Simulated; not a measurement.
Base system: AlRu in the CsCl type structure (space group Pm-3m, No. 221; a = 3.004 Å).

Structures relaxed with Kohn–Sham DFT with the PBE functional, run with PAW and 420 eV plane waves, without spin-orbit coupling, earlier PAW set.

Base:

Simulated powder pattern, Mo Kα, λ = 0.71073 Å (kinematic, ideal powder, no thermal factors, no anomalous dispersion; the 10 strongest lines at most, above 2 %, up to 2θ = 40°):

```tsv
2θ (°)	I/Imax (%)	hkl
13.59	43	(100)
19.26	100	(110)
23.65	13	(111)
27.38	18	(200)
30.68	17	(210)
33.69	36	(211)
39.10	11	(220)
```

One thing is altered: B takes the place of Al on all its sites; the structure is relaxed again.

**Question.** Where do the lines fall after the change?

**Answer.** 
Simulated powder pattern, Mo Kα, λ = 0.71073 Å (kinematic, ideal powder, no thermal factors, no anomalous dispersion; the 10 strongest lines at most, above 2 %, up to 2θ = 40°):

```json
[
 {"2θ (°)": "15.16", "I/Imax (%)": "98", "hkl": "(100)"},
 {"2θ (°)": "21.50", "I/Imax (%)": "100", "hkl": "(110)"},
 {"2θ (°)": "26.42", "I/Imax (%)": "27", "hkl": "(111)"},
 {"2θ (°)": "30.60", "I/Imax (%)": "17", "hkl": "(200)"},
 {"2θ (°)": "34.31", "I/Imax (%)": "36", "hkl": "(210)"},
 {"2θ (°)": "37.70", "I/Imax (%)": "34", "hkl": "(211)"}
]
```

The indices refer to each structure's own conventional cell; one index is shown for lines that coincide.

No phonon test of stability was made. As relaxed here, RuB is a hypothetical phase, not in the database extracts checked. All final runs are without spin polarisation. An odd electron count without spin: RuB and AlRu.
